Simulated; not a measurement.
Take LiNbO₂ (space group P6_3/mmc, No. 194; a = 2.892 Å, c = 10.393 Å) as the base. Axes: x lies along a and z along c of the hexagonal cell.

One thing is altered: uniaxial strain ε_yy = −0.34 %, all other strain components held at zero, atoms relaxed at fixed cell.

Levels (PAW): PBEsol (420 eV, no SOC); r2SCAN (500 eV, no spin-orbit coupling); HSE06 (420 eV, scalar-relativistic without spin-orbit coupling).

At the geometry relaxed with PBEsol, these levels gave the following band gaps, in shuffled order: (a) 1.65 eV, (b) 1.85 eV, (c) 2.42 eV.

### Question
Match each gap to its level.

### Answer
(a) PBEsol; (b) r2SCAN; (c) HSE06.

Single points use the geometry relaxed with PBEsol. Stability against distortions was not tested.
